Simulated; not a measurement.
Start from an 8-atom supercell of CdS in the wurtzite structure (space group P6_3mc, No. 186; a = 4.1966 Å, c = 6.8302 Å) at its relaxed geometry.

Level of theory: PBE, PAW, 420 eV (spin-orbit coupling left out), earlier PAW set.

For the base:

```
Property   Result
--------  -------
Pressure  0.0 GPa
```

Modification: one S atom is replaced by I, atoms relaxed at fixed cell, starting from a slightly rattled geometry.

Q: Estimate the effect on the pressure.

A: The pressure goes from zero to 1.8 GPa.

Q: Estimate the effect on the largest displacement of a host atom from its site in the perfect cell.

A: The largest displacement of a host atom from its site in the perfect cell amounts to 1.57 Å.

The atoms rearranged strongly and left the wurtzite arrangement, so both values belong to this rearranged cell and not to a slightly distorted wurtzite lattice. The cell is small, so the values are those of an ordered compound at a high defect concentration; dilute-limit values will differ. A case with no gap was solved on a k-mesh chosen for an insulator, which is coarse for it. Seeded moments were not kept for I on a S site. The defect cell is spin-polarised and ends with 0.0 μB.
